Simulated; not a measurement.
A structure of (Al,Ti)N alloy cell Al5Ti3N8 (rock salt start) off equilibrium:

```xyz
16
Lattice="0.0566 4.1766 4.1766 4.1766 0.0566 4.1766 4.1766 4.1766 0.0566" Properties=species:S:1:pos:R:3 pbc="T T T"
Al    -0.0003     0.0002     0.0001
Ti     2.0883     2.0883     0.0283
Ti     2.0883     0.0283     2.0883
Al     4.1766     2.1166     2.1166
Ti     0.0283     2.0883     2.0883
Al     2.1166     4.1766     2.1166
Al     2.1166     2.1166     4.1766
Al     4.2047     4.2050     4.2050
N      2.1674     2.1674     2.1674
N      4.1306     4.1305     2.1202
N      4.1306     2.1201     4.1305
N      6.2897     4.2793     4.2793
N      2.1203     4.1305     4.1305
N      4.2794     6.2896     4.2793
N      4.2794     4.2793     6.2896
N      6.2425     6.2424     6.2425
```

Computed with PBE (plane waves to 420 eV, PAW). Spin–orbit coupling is left out; the runs are not spin-polarised. Its k-point mesh 5×5×5, Fermi–Dirac width 0.05 eV.

Q: What forces act on the atoms (eV/Å, in the order given), and what is the pressure?

A: 
```csv
atom,Fx,Fy,Fz
Al1,0.003,-0.003,-0.001
Ti2,0.000,0.000,0.000
Ti3,0.000,0.000,0.000
Al4,0.001,0.000,0.000
Ti5,0.000,0.000,0.001
Al6,0.000,0.000,0.000
Al7,-0.001,0.000,0.000
Al8,0.002,-0.001,-0.001
N9,-0.304,-0.304,-0.304
N10,0.365,0.367,0.173
N11,0.365,0.173,0.366
N12,-0.173,-0.366,-0.366
N13,0.171,0.367,0.367
N14,-0.367,-0.172,-0.366
N15,-0.367,-0.366,-0.172
N16,0.305,0.304,0.304
```

Pressure: 0.55 GPa.
